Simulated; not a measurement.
# A computed series for CsPbBr3: response to strain

The parent structure is CsPbBr$_{3}$ in the cubic perovskite structure (space group Pm-3m, No. 221; a = 5.872 Å). Axes: x, y, z lie along the cube axes.

Strains are applied to the cell and any free atomic positions relax.

Calculations: unnamed code, PBEsol, PAW, cutoff 420 eV, no spin-orbit coupling.

Notes on the quantities. energy relative to the base: free energy F.

```tsv
uniaxial strain ε_zz (%)	energy relative to the base (meV/atom)
0	0.0
0.6	0.2
1.2	0.9
1.8	?
2.4	3.4
3	5.2
```

Q: Fit ΔE = Aε² + Bε³ (ε in %) to the rows shown and predict the withheld row.

A: Least squares on the printed values gives A = 0.643 and B = -0.022 meV/atom (largest residual 0.0 meV/atom); this predicts 2.0 meV/atom, and the run gives 2.0 meV/atom, in agreement.

Whether these cells are dynamically stable was not tested. Many cubic perovskites are stable only at high temperature; tilts and polar distortions were not tested. This is not the structure that CsPbBr3 has at room temperature and ambient pressure.
